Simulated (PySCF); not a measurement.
PySCF 2.14.0, WB97X/def2-svp: Mo(O)2(Br)(NH2) ([NH2][Mo](=[O])(=[O])[Br]), 7 atoms. The geometry is a generated start, not checked to be a minimum at this level.

* **task**: energy and gradient
* **method**: wb97x
* **basis**: def2-svp
* **mol.max_memory**: 7000 MB
* **mf.init_guess**: minao (default)
* **mf.DIIS**: CDIIS (default)
* **mf.diis_space**: 8 (default)
* **mf.conv_tol**: 1e-09 (default)
* **mf.grids.level**: 3 (default)
* **effective core potentials**: those of the basis set, past Kr
* **basis functions (reference run)**: 115
* **grid points (reference run)**: 104544

```xyz
7

Mo     0.5905    -0.4426     0.1514
O      1.8667    -0.0554    -0.7864
O      0.7306    -0.6951     1.7548
Br    -0.2810    -2.4335    -0.7493
N     -0.7214     0.8934    -0.0960
H     -0.7595     1.5612    -0.8688
H     -1.4259     1.1720     0.5942
```

The reference run uses exact four-centre integrals. Single runs; times are not shown.

Settings tried, all else as in the reference:
- density fitting
- density fitting, auxbasis = autoaux
- density fitting of J alone, exact K
- density fitting, auxbasis = def2-universal-jfit

### Question
Sort the settings: which keep to the reference within 1.0 meV/atom in energy, 10 meV/Å in forces (largest component), and which don't?

### Answer
Within it: density fitting, auxbasis = autoaux; density fitting; density fitting of J alone, exact K. Outside: density fitting, auxbasis = def2-universal-jfit.

```json
[
 {"setting": "density fitting, auxbasis = autoaux", "energy against the reference": "+0.078 meV/atom", "difference in forces (largest component)": "1.6 meV/Å"},
 {"setting": "density fitting", "energy against the reference": "−0.16 meV/atom", "difference in forces (largest component)": "0.21 meV/Å"},
 {"setting": "density fitting of J alone, exact K", "energy against the reference": "−0.36 meV/atom", "difference in forces (largest component)": "0.20 meV/Å"},
 {"setting": "density fitting, auxbasis = def2-universal-jfit", "energy against the reference": "+13000 meV/atom", "difference in forces (largest component)": "310 meV/Å"}
]
```

Total energies are compared; such shifts often cancel in part in energy differences. def2-universal-jfit is made for Coulomb alone and misses functions that exchange needs. No test of the SCF solution's stability was run. Also tried and not ranked: density fitting, auxbasis = def2-universal-jkfit (same energy as a listed run); COSX exchange (sgx_fit, pjs) with fitted J, mf.with_df.grids_level_i = 1, mf.with_df.grids_level_f = 1 (gradient came out as NaN); COSX exchange (sgx_fit, pjs) with fitted J, mf.with_df.grids_level_i = 1, mf.with_df.grids_level_f = 2 (default) (gradient came out as NaN); COSX exchange (sgx_fit, pjs) with fitted J, mf.with_df.grids_level_i = 1, mf.with_df.grids_level_f = 3 (gradient came out as NaN); COSX exchange (sgx_fit, pjs) with fitted J, mf.with_df.grids_level_i = 1, mf.with_df.grids_level_f = 4 (gradient came out as NaN). The tolerance is a choice made for this comparison.
